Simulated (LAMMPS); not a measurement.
Fault surfaces of W (bcc) on several planes, rigid shifts with relaxation along the normal.

Computed with classical force field (static), pair style eam/alloy, file W_zhou.eam.alloy, run in LAMMPS.

```
plane    largest on the first line  first line along
-------  -------------------------  ----------------
(-1-12)                 2000 mJ/m²             [111]
(-110)                  1730 mJ/m²             [111]
(-2-13)                 1960 mJ/m²             [111]
(001)                   3430 mJ/m²             [100]
```

The first line starts at zero shift and runs along the direction given. Shifts off this line reach higher energies on (-1-12), (-110) and (001). On (-2-13) only this line was computed.
